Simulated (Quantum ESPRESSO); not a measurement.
Quantum ESPRESSO run on a (001) slab of KBr (cut from a parent of space group no. 225; 4 atoms in the cell): self-consistent single point.

Level of theory: PBE, PseudoDojo standard norm-conserving (PBE) pseudopotentials (plane waves; Quantum ESPRESSO 7.5).

The change in words: vacuum of 12 angstrom (first run: 16 Å); tefield: true → default; dipfield: true → default; edir: 3 → default; emaxpos: 0.969 → default; eopreg: 0.05 → default; eamp: 0 → default; and 1 further keys. Reference geometry:
```
KBr
1.0
    4.65918     0.00000     0.00000
   -4.65918     4.65918     0.00000
    0.00000     0.00000    19.29450
Br K
2 2
Direct
  0.97801   0.50725   0.58882
  0.98059   0.99204   0.40615
  0.01638   0.00528   0.59135
  0.02501   0.49544   0.41367
```

Reference input (self-consistent single point, DFT, PBE, plane waves, PseudoDojo standard norm-conserving (PBE) pseudopotentials): ecutwfc = 75 Ry; occupations = smearing; smearing = gaussian; degauss = 0.0036749 Ry; potentials = {Br: Br.upf, K: K.upf}; K_POINTS = automatic 5 4 1 0 0 0; tefield = true; dipfield = true; edir = 3; emaxpos = 0.969; eopreg = 0.05; eamp = 0. This run's input differs from it in these lines:

```diff
@@ -6,4 +6,3 @@
   tprnfor = .true.
-  tefield = .true.
-  dipfield = .true.
+  tstress = .true.
 /
@@ -17,6 +16,2 @@
   degauss = 0.0036749
-  edir = 3
-  emaxpos = 0.969
-  eopreg = 0.05
-  eamp = 0.0
 /
@@ -30,6 +25,6 @@
 ATOMIC_POSITIONS {crystal}
-Br   -0.0219850000    0.5072490000    0.5888230000
-Br   -0.0194090000   -0.0079610000    0.4061550000
-K     0.0163830000    0.0052770000    0.5913530000
-K     0.0250110000    0.4954350000    0.4136690000
+Br    0.9780150000    0.5072490000    0.6115910000
+Br    0.9805910000    0.9920390000    0.3852750000
+K     0.0163830000    0.0052770000    0.6147250000
+K     0.0250110000    0.4954350000    0.3945840000
 K_POINTS {automatic}
@@ -39,3 +34,3 @@
   -4.6591830000     4.6591830000     0.0000000000
-   0.0000000000     0.0000000000    19.2945000000
+   0.0000000000     0.0000000000    15.5733030000
```

Output (repeated stretches shortened):

```
     Self-consistent Calculation

     iteration #  1     ecut=    75.00 Ry     beta= 0.30

     Threshold (ethr) on eigenvalues was too large:
     Diagonalizing with lowered threshold

     negative rho (up, down):  2.717E-05 0.000E+00

     total energy              =    -183.64048402 Ry
     estimated scf accuracy    <       0.15295606 Ry

     iteration #  2     ecut=    75.00 Ry     beta= 0.30

     negative rho (up, down):  1.045E-05 0.000E+00

     total energy              =    -183.64147132 Ry
     estimated scf accuracy    <       0.03217815 Ry

     iteration #  3     ecut=    75.00 Ry     beta= 0.30

     total energy              =    -183.64775506 Ry
     estimated scf accuracy    <       0.00416677 Ry

   [... 6 blocks of this kind left out ...]

     iteration # 10     ecut=    75.00 Ry     beta= 0.30

     total energy              =    -183.64865437 Ry
     estimated scf accuracy    <       0.00000002 Ry

     iteration # 11     ecut=    75.00 Ry     beta= 0.30
     End of self-consistent calculation

     the Fermi energy is     0.1431 ev

!    total energy              =    -183.64865438 Ry
     estimated scf accuracy    <          9.1E-10 Ry
     smearing contrib. (-TS)   =      -0.00000000 Ry
     internal energy E=F+TS    =    -183.64865438 Ry

     convergence has been achieved in  11 iterations

     Forces acting on atoms (cartesian axes, Ry/au):

     atom    1 type  1   force =     0.00962842   -0.00080771    0.00172905
     atom    2 type  1   force =     0.00896543    0.00121250    0.00427769
     atom    3 type  2   force =    -0.00895753    0.00025775   -0.00671848
     atom    4 type  2   force =    -0.00963632   -0.00066254    0.00071173

     Total force =     0.020390     Total SCF correction =     0.000070

          total   stress  (Ry/bohr**3)                   (kbar)     P=       -0.45
   0.00000047   0.00000037   0.00000044            0.07        0.05        0.07
   0.00000037   0.00000537  -0.00000167            0.05        0.79       -0.25
   0.00000044  -0.00000167  -0.00001496            0.07       -0.25       -2.20

   JOB DONE.
```

The run converged in 11 iterations. Against the reference run the free energy stays essentially unchanged (within 1 meV/atom), the largest force goes from 0.306 to 0.288 eV/Å and the gap on the mesh goes from 4.144 to 4.221 eV. The full log also holds: “c_bands:  1 eigenvalues not converged”.

The starting cell comes from a database of computed structures (which also holds hypothetical and non-ambient phases and stackings), without a prior relaxation at this level. The slab is cut from that crystal, and its faces are unrelaxed. Its atoms were displaced at random. Spin polarisation is off, though cut faces can carry moments; a gap of a slab can lie between surface states.

Cost on one core of a shared machine: roughly 9 min.
